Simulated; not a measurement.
**A computed series for BAs: element substitutions**

The reference is BAs in the zinc blende structure (space group F-43m, No. 216).

```cif
data_As4B4
_chemical_formula_sum 'As4 B4'
_space_group_name_H-M_alt 'F-43m'
_space_group_IT_number 216
_space_group_name_Hall 'F -4 2 3'
_cell_length_a 4.80936
_cell_length_b 4.80936
_cell_length_c 4.80936
_cell_angle_alpha 90.000
_cell_angle_beta 90.000
_cell_angle_gamma 90.000
loop_
_atom_site_label
_atom_site_type_symbol
_atom_site_symmetry_multiplicity
_atom_site_Wyckoff_symbol
_atom_site_fract_x
_atom_site_fract_y
_atom_site_fract_z
_atom_site_occupancy
As1 As 4 c 0.25000 0.25000 0.25000 1
B1 B 4 a 0.00000 0.00000 0.00000 1
```
(The calculation used a cell of 2 atoms; values per cell refer to that cell.)

Each row replaces one element on all its sites; cell and atoms are relaxed.

Levels (PAW, earlier PAW set): PBE (420 eV, no spin-orbit coupling); PBEsol (420 eV, spin-orbit coupling left out).

The base cell above is that of PBE; each level relaxes its own structures.

```csv
case,"lattice parameter a, PBE","lattice parameter a, PBEsol"
As → Au,4.981 Å,4.920 Å
As → P,4.548 Å,4.520 Å
As → Ga,4.942 Å,4.883 Å
```

PBE lies above PBEsol in every row, by 0.028 Å to 0.061 Å. They put the cases in the same order.

No phonon test of stability was made. As relaxed here, AuB and GaB are hypothetical phases, not in the database extracts checked. All final runs are without spin polarisation.
